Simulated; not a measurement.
Take CsPbBr$_{3}$ in the cubic perovskite structure (space group Pm-3m, No. 221; a = 5.8721 Å) as the base. Axes: x, y, z lie along the cube axes.

The change: a pure shear with ε_yz = ε_zy = -0.0125, atoms relaxed at fixed cell.

Levels (PAW): PBEsol (420 eV, spin-orbit coupling left out); r2SCAN (500 eV, scalar-relativistic without spin-orbit coupling); HSE06 (420 eV, without spin-orbit coupling).

At the geometry relaxed with PBEsol, these levels gave the following band gaps, in shuffled order: (a) 2.07 eV, (b) 1.39 eV, (c) 1.85 eV.

Task: Match each gap to its level.

Result: (a) HSE06; (b) PBEsol; (c) r2SCAN.

Single points use the geometry relaxed with PBEsol. The hybrid gap comes from the SCF mesh plus the semilocal run's edge points and a few special points and is an upper bound. Spin-orbit coupling, missing from the scalar runs, can matter with Pb. The cells carry an imposed strain or load. Whether these cells are dynamically stable was not tested. Many cubic perovskites are stable only at high temperature; tilts and polar distortions were not tested. This is not the structure that CsPbBr3 has at room temperature and ambient pressure.
